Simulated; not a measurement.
# Defect calculation: Al vacancy + 3 H in corundum

All values below come from PBE, PAW (plane waves to 420 eV). Cell: 120 sites, 2×2×1; final energies on a 2×2×2 Γ-centred mesh. Sites at the start: the Al site; 3 H on the vacancy's neighbours. Finite-size correction: monopole term and site-potential alignment. Dielectric constants: PBE linear response of the host. Host gap at this level: 5.85 eV. A cell of this size leaves errors of a few tenths of an eV. The semilocal functional narrows the gap, so deep levels can fall outside it. Spin–orbit coupling is left out. Each state is the lowest found from its start.

Formation energies E_f are given with the Fermi level at the valence-band maximum. Chemical conditions: Al-rich (Δμ(Al) = 0.00 eV, Δμ(H) = -0.003 eV, bounded by AlH3 (R-3c); only phases computed here count, gases as isolated molecules at 0 K); O-rich (Δμ(Al) = -7.45 eV, Δμ(H) = -1.25 eV, bounded by H2O molecule; only phases computed here count, gases as isolated molecules at 0 K). Reference phases: Al: fcc Al, H: H2 molecule in a box.

The name describes the start; the neighbours show where the atoms ended.

Charges from +1 to 0 were run; one beyond them could lie lower near a band edge.

| charge | moment (μB) | point group | largest move off a lattice site (Å) | neighbours of the last H atom of the defect at the end (Å) | image correction with alignment (eV) | E_f, Al-rich (eV) | E_f, O-rich (eV) |
|---|---|---|---|---|---|---|---|
| +1 | 1.0 | C1 | 0.24 | O 0.98, H 1.91, H 2.14, O 2.14, O 2.21, Al 2.35 | 0.01 | 4.20 | 0.50 |
| 0 | not spin-polarised | C1 | 0.18 | O 0.98, H 1.92, H 2.11, O 2.15, O 2.23, Al 2.35 | 0.00 | 4.35 | 0.65 |

Point groups are those of the whole cell at tolerances of 0.03 and 0.1 Å ("near" where only the looser one holds); none is given for unsettled states.

Transition levels above the valence-band maximum: ε(+1/0) = 0.15 eV. This lies closer to the band edge than the cell's error of a few tenths of an eV, and PBE tends to spread holes out, so these runs don't settle whether the defect binds the hole of the +1 state or the hole sits in the valence band.

Flagged in the runs: a host whose relaxation on this sampling wasn't shown to rest.
